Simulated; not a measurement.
**Rh, element substitutions**

The reference is Rh in the fcc (Cu type) structure (space group Fm-3m, No. 225).

```yaml
crystal:
  lattice:
    - [0.00000, 1.89000, 1.89000]
    - [1.89000, 0.00000, 1.89000]
    - [1.89000, 1.89000, 0.00000]
  atoms:
    - { symbol: Rh, position: [0.00000, 0.00000, 0.00000] }
```

Each row replaces one element on all its sites; cell and atoms are relaxed.

Computed with DFT with PBEsol, PAW potentials and a 420 eV plane-wave cutoff, no spin-orbit coupling.

Candidates:
(a) Rh → I
(b) Rh → Co
(c) Rh → As
(d) Rh → Pd

Before the change:

| Property | Result |
|---|---|
| Lattice parameter a | 3.780 Å |

Problem. Order them by lattice parameter a, lowest first.

Solution. (b) Rh → Co (3.467 Å), (d) Rh → Pd (3.876 Å), (c) Rh → As (4.192 Å), (a) Rh → I (5.029 Å)

The magnetic state is the one reached from the starting moments; lower states were not searched for. Swap products start from the parent's structure and symmetry; they can be hypothetical, and stability was not tested. No spin polarisation for Pd.
